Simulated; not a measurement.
Functionals compared on F on monolayer 1H MoS2, one in a 3x3 cell, started at the site 'over Mo at depth 1.6 Å', in the program (plane waves, PAW). The structure was relaxed with PBE; the other rows are single points on it, each with its references at the same level. Cutoff 420 eV (500 eV for r2SCAN). The points keep PBE's geometry, so the relaxation of a polaron and the settling of charge on one site are left out.

Host crystal: monolayer 1H MoS2, with a band gap (PBE, scalar-relativistic without spin-orbit coupling).

Set-up: 28 atoms; mesh 2x2x1; 0.01 eV smearing; dipole correction on; 1 atoms held, the rest relaxed; no symmetry held; spin-polarised, ending with about 1.0 μB a cell; orders that need a larger cell were not tried, no spin-orbit, no U, no dispersion correction. At the end it is bonded to S. In PBE it is, or lies within 0.03 eV of, the lowest of the starts that converged. These notes are the PBE run's. r2SCAN: The program's check for a lower electronic state was not made. Adsorption energies are against ½ F2(g). A negative adsorption energy means that the adsorbate is more stable on the surface than in its reference.

```tsv
functional	adsorption energy (eV)	magnetic moment of the cell (μB)	rough cost of the single point
PBE	-0.47	1.00	–
RPBE	…	1.00	around 3 core-minutes (rough)
r2SCAN	-0.45	1.00	about 5 core-minutes (a rough figure)
```

Problem. Some entries are withheld; supply them.

Solution. 
- RPBE, adsorption energy (eV): -0.35

The program is a quantum-chemistry and plane-wave code.
